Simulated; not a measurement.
Subject: the energy of the reaction as written. Reaction: 1/3 C6H6 (gas) → cell A. The sign is products less reactants.

Cell A: a sheet of composition C2H2 laid out as a (111) plane of C (diamond, Fd-3m), 4 atoms, hexagonal cell of 2.53 Å (5.5 Å²), symmetry P-3m1 within 0.02 Å, 2.7 Å thick under 16 Å of vacuum, in-plane vectors held at the crystal's; planes from bottom to top: H | C × 2 | H; added, foreign or displaced atoms, above the top plane and below the bottom plane: two times H bound to 1 C at 1.11 Å; a model cell; spin state with PBE: run without spin, k-point mesh 13×13×1.
```yaml
crystal:
  lattice:
    - [2.52552, 0.00000, 0.00000]
    - [-1.26276, 2.18716, 0.00000]
    - [0.00000, 0.00000, 18.66472]
  atoms:
    - { symbol: C, position: [0.33333, 0.66667, 0.51233] }
    - { symbol: C, position: [0.66667, 0.33333, 0.48767] }
    - { symbol: H, position: [0.33333, 0.66667, 0.57177] }
    - { symbol: H, position: [0.66667, 0.33333, 0.42823] }
```

Reference: an isolated C6H6 molecule (singlet) in a box of 15 × 16 × 12 Å.
```xyz
12

C      0.0000     1.3968     0.0000
C      1.2097     0.6984     0.0000
C      1.2097    -0.6984     0.0000
C      0.0000    -1.3968     0.0000
C     -1.2097    -0.6984     0.0000
C     -1.2097     0.6984     0.0000
H      0.0000     2.4875     0.0000
H      2.1542     1.2437     0.0000
H      2.1542    -1.2437     0.0000
H      0.0000    -2.4875     0.0000
H     -2.1542    -1.2437     0.0000
H     -2.1542     1.2437     0.0000
```

All numbers come from an electronic-structure code, plane waves with PAW, its PAW set soft_1, cutoff 420 eV, 500 eV for r2SCAN. The structures are at rest with PBE, within the held lattices; other levels are single points on them. HSE06 runs on coarser k-point meshes, mended by the PBE difference between the two meshes. Neutral cells; Fermi-Dirac smearing of at most 0.05 eV in the solids, energies taken to zero width. The lattices are those relaxed with PBE or held as stated, so at other levels the solids can be strained, which adds to the spread. A dispersion term (D3(BJ), or D4 for r2SCAN) was computed beside these levels and is taken off wherever the name lacks it. Nuclei at rest; no vibrational terms. No structure search was made; lower ones may exist. No correction for cell size. Cell A has symmetry P-3m1 within 0.02 Å and got no random move, so less symmetric positions, which may lie lower, weren't tried.

**Question.** Estimate the value that r2SCAN returns for this input.

**Answer.** -0.40 eV, for 1/3 C6H6 (gas) → cell A.

**Question.** How does the value move with the functional?

**Answer.** 
| Method | value (eV) | less r2SCAN |
|---|---|---|
| PBE | -0.28 | 0.12 |
| HSE06 | -0.42 | -0.02 |

The levels shown span 0.14 eV, from HSE06 (-0.42) to PBE (-0.28).
